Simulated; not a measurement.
A calculation on 1T (CdI2-type) PtTe2 returned lattice constant a 4.038 Å, lattice parameter c 5.366 Å, equilibrium volume per atom 25.26 Å³/atom.

For reference: lattice constant a 4.026 Å (measured, temperature not stated, not corrected to a static lattice; as tabulated in Pelayo et al. (2023), arXiv:2312.15371); lattice parameter c 5.221 Å (measured, temperature not stated, not corrected to a static lattice; as tabulated in Pelayo et al. (2023), arXiv:2312.15371).

Which level of theory produced these numbers?
A. PBE-D3(BJ)
B. PBE-D4
C. LDA
D. HSE06

D, HSE06

The others give: PBE-D4 4.054 Å, 5.092 Å, 24.15 Å³/atom; LDA 4.019 Å, 5.094 Å, 23.76 Å³/atom; PBE-D3(BJ) 4.053 Å, 5.092 Å, 24.14 Å³/atom.

Unless a cell is named, each level is at its own relaxed cell (HSE06 25.26, LDA 23.76, PBE-D3(BJ) 24.14, PBE-D4 24.15 Å³/atom).

Caveats: hybrids on metals are sensitive to the k mesh and can open a false gap (HSE06); the cell comes from a level without a dispersion term, which matters for the spacing of layers, chains or molecules (LDA, HSE06). The program's density-functional and Hartree–Fock values are scalar-relativistic unless marked +SOC, with PAW data made under PBE.
